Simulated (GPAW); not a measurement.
GPAW is run on C3N4 (P-6m2, 14 atoms in the cell), and the run fails. The aim is a self-consistent single point with DFT PBEsol, plane waves, GPAW PAW datasets PBEsol (made by gpaw-setup).

Cell that was meant: a = 7.1417 Å, b = 7.1416 Å, c = 3.6194 Å, α = 90.00°, β = 90.00°, γ = 120.00°.

Part of the input:

```python
                                [0.000000, 0.000000, 0.000000]],
              pbc=True)

calc = GPAW(mode={'name': 'pw', 'ecut': 20},
            xc='PBEsol',
            kpts=(3, 3, 5),
            occupations={'name': 'methfessel-paxton', 'width': 0.02, 'order': 0},
```

Output, abridged:

```
Input parameters:
  convergence: {bands: -2,
                density: 1e-05,
                energy: 1e-05}
  kpts: [3 3 5]
  maxiter: 150
  mode: {ecut: 20,
         name: pw}
  nbands: -4
  occupations: {name: methfessel-paxton,
                order: 0,
                width: 0.02}
  symmetry: {symmorphic: False,
             tolerance: 0.0005}
   [... lines left out ...]
  External potential:
    NoExternalPotential

XC parameters: PBEsol with 2 nearest neighbor stencil

Number of atoms: 14
Number of atomic orbitals: 56
Number of bands in calculation: 36
Number of valence electrons: 64
Bands to converge: 34

Density initialized from atomic densities
  36 bands from LCAO basis set

Atomic positions and initial magnetic moments

Positions:
   0 C      4.851001    1.322506    0.000000    ( 0.0000,  0.0000,  0.0000)
   1 C      2.290649    1.322506    0.000000    ( 0.0000,  0.0000,  0.0000)
   2 C      3.570825    3.539837    0.000000    ( 0.0000,  0.0000,  0.0000)
   3 C      2.360583    5.486117    0.000000    ( 0.0000,  0.0000,  0.0000)
   4 C      0.000000    1.397467    0.000000    ( 0.0000,  0.0000,  0.0000)
   5 C     -2.360583    5.486117    0.000000    ( 0.0000,  0.0000,  0.0000)
   6 N      3.570829    2.061615    0.000000    ( 0.0000,  0.0000,  0.0000)
   7 N      1.222008    6.172851    0.000000    ( 0.0000,  0.0000,  0.0000)
   8 N      1.164018    2.040135    0.000000    ( 0.0000,  0.0000,  0.0000)
   9 N     -2.386025    4.156714    0.000000    ( 0.0000,  0.0000,  0.0000)
  10 N     -1.164018    2.040135    0.000000    ( 0.0000,  0.0000,  0.0000)
  11 N      2.386025    4.156714    0.000000    ( 0.0000,  0.0000,  0.0000)
  12 N     -1.222008    6.172851    0.000000    ( 0.0000,  0.0000,  0.0000)
  13 N      0.000000    0.000000    0.000000    ( 0.0000,  0.0000,  0.0000)

Unit cell:
           periodic     x           y           z      points  spacing
  1. axis:    yes    7.141650    0.000000    0.000000     8     0.7731
  2. axis:    yes   -3.570825    6.184850    0.000000     8     0.7731
  3. axis:    yes    0.000000    0.000000    3.619420     4     0.9049

  Lengths:   7.141650   7.141650   3.619420
  Angles:   90.000000  90.000000 120.000001

Effective grid spacing dv^(1/3) = 0.8548

Traceback (most recent call last):
   [... frames left out ...]
numpy.linalg.LinAlgError: Internal potrf return info = [22] for slices [0].
```

From the messages shown, name the fault and mend the input.

The fault is the plane-wave cutoff: `ecut` is read in eV, and 20 is a number that would suit hartree, not eV. At 20 eV the basis is far too small for the 36 bands, and the program stops instead of giving results. To fix it, give a sufficient cutoff in eV; the 900 eV below is such a choice, not 20 converted from another unit. The program stopped with an error.

An input that runs soundly differs in these lines (not the only fix; some lines may just follow from the change or write a value another way):
```diff
-calc = GPAW(mode={'name': 'pw', 'ecut': 20},
+calc = GPAW(mode={'name': 'pw', 'ecut': 900},
```

With that input, the run converged in 30 iterations: free energy E − TS (from the program's reference atoms) -124.1440 eV; top of the valence band (on the code's own zero) 2.88 eV; gap on the k-point mesh 0.83 eV; largest force (vector length) 0.268 eV/Å (DFT PBEsol, plane waves, GPAW PAW datasets PBEsol (made by gpaw-setup)).

On the sound input: the starting cell comes from a database of computed structures (which also holds hypothetical and non-ambient phases and stackings), without a prior relaxation at this level.
